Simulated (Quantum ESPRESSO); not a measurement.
# Several settings converged on TiAl (P4mm, 2 atoms in the cell)

```
TiAl
1.0
    3.16316     0.00000     0.00000
    0.00000     3.16316     0.00000
    0.00000     0.00000     3.16316
Ti Al
1 1
Direct
  0.00000   0.00000   0.01581
  0.50000   0.50000   0.50000
```

Base method: PBEsol, GBRV 1.5 ultrasoft (PBESOL) pseudopotentials (plane waves; Quantum ESPRESSO).

Base settings: ecutwfc = 50 Ry; ecutrho = 400 Ry; occupations = smearing; smearing = gauss; degauss = 0.0073499 Ry; potentials = {Ti: ti_pbesol_v1.4.uspp.F.UPF, Al: al_pbesol_v1.uspp.F.UPF}; K_POINTS = automatic 7 7 7 0 0 0; conv_thr = 1e-10 Ry.

The count of work is k-points × plane waves × bands × iterations; it is no time. Core times come from one kind of shared machine, to one figure; runs under 30 s give none.

**The k-point mesh at a smearing width of 0.02 eV**

In this ladder: degauss = 0.00147 Ry.

Only quantities that move along the ladder and can be compared are tabulated.

| K_POINTS | free energy less the last step's (meV/atom) | pressure (GPa) | largest difference of a force vector from the last step's (eV/Å) | count of work / last | core time / last (rough) |
|---|---|---|---|---|---|
| automatic 4 4 4 0 0 0 | -2.97 | 0.42 | 0.011 | 0.015 | – |
| automatic 7 7 7 0 0 0 | -7.26 | -0.93 | 0.000 | 0.031 | – |
| automatic 9 9 9 0 0 0 | 0.85 | -0.69 | 0.001 | 0.057 | – |
| automatic 14 14 14 0 0 0 | -0.52 | -0.81 | 0.000 | 0.22 | 0.2 |
| automatic 20 20 20 0 0 0 | 0.57 | -0.81 | 0.000 | 0.61 | 0.6 |
| automatic 25 25 25 0 0 0 | 0.00 | -0.80 | 0.000 | 1.0 | 1 |

Coarsest K_POINTS that holds the pressure within 0.05 GPa of the last step, with all finer ones: automatic 14 14 14 0 0 0, at 0.22 of the last step's count of work and about 0.2 of the last step's time; the step before is off by 0.11 GPa.

Coarsest K_POINTS that holds the forces within 0.005 eV/Å of the last step, with all finer ones: automatic 7 7 7 0 0 0, at 0.031 of the last step's count of work; the step before is off by 0.011 eV/Å.

Coarsest K_POINTS that holds the free energy within 2 meV/atom of the last step, with all finer ones: automatic 9 9 9 0 0 0, at 0.057 of the last step's count of work; the step before is off by 7.3 meV/atom.

**The width of Gaussian smearing**

In this ladder: K_POINTS = automatic 12 12 12 0 0 0.

Narrow widths need finer meshes than wide ones, so the last steps can hold mesh noise.

Only quantities that move along the ladder and can be compared are tabulated; pressure and forces are left out, as mesh noise rules them at narrow widths.

```csv
degauss,free energy less the last step's (meV/atom),energy extrapolated to zero width less the last step's (meV/atom),core time / last (rough)
0.073499 Ry,-258.89,-17.28,0.8
0.036749 Ry,-68.60,-4.78,0.7
0.02205 Ry,-24.29,-1.63,1
0.0073499 Ry,0.00,0.00,1
```

Widest degauss that holds the energy extrapolated to zero width within 2 meV/atom: not settled: the last two steps still differ by 1.6 meV/atom, over half the tolerance, so the ladder does not show it.

Widest degauss that holds the free energy within 5 meV/atom: not settled: the last two steps still differ by 24 meV/atom, over half the tolerance, so the ladder does not show it.

The extrapolation to zero width removes most of the smearing's effect on the energy.

**The SCF threshold**

The mesh stays at the base's, so the ladder's end is converged at best in this setting alone.

Only quantities that move along the ladder and can be compared are tabulated.

```tsv
conv_thr	free energy less the last step's (meV/atom)	largest difference of a force vector from the last step's (eV/Å)	count of work / last
0.0073 Ry	4.71	0.026	0.29
7.3e-05 Ry	0.04	0.012	0.36
7.3e-07 Ry	0.00	0.001	0.50
7.3e-09 Ry	0.00	0.000	0.64
1e-10 Ry	0.00	0.000	0.79
7.3e-12 Ry	0.00	0.000	0.86
7.3e-14 Ry	0.00	0.000	1.0
```

Coarsest conv_thr that holds the free energy within 0.5 meV/atom of the last step, with all finer ones: 7.3e-05 Ry, at 0.36 of the last step's count of work; the step before is off by 4.7 meV/atom.

Coarsest conv_thr that holds the forces within 0.01 eV/Å of the last step, with all finer ones: 7.3e-07 Ry; the step before is off by 0.012 eV/Å.

On the base run: the starting cell comes from a database of computed structures (which also holds hypothetical and non-ambient phases and stackings), without a prior relaxation at this level. Its lattice was rescaled by up to half a per cent. One atom was moved a little off its site on purpose. Spin polarisation is off.

Left out of this page: 2 runs of the series outside the window shown, repeating another row's setting, or not comparable.
